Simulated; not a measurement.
**CsCl-type BaS (model structure): properties by level of theory**

```csv
level (code),lattice constant a (Å),formation enthalpy (eV/atom)
LDA,3.731,-2.061
PBE,3.841,-1.923
PBEsol,3.770,-1.993
```

The program's density-functional and Hartree–Fock values are scalar-relativistic unless marked +SOC, with PAW data made under PBE.

Static lattice: no zero-point or thermal effects.

A model structure was made by putting elements into a prototype or built by hand; it is no filed structure, need not be a known phase, and can be a saddle point held by its symmetry.

The program is a code for electronic structure.
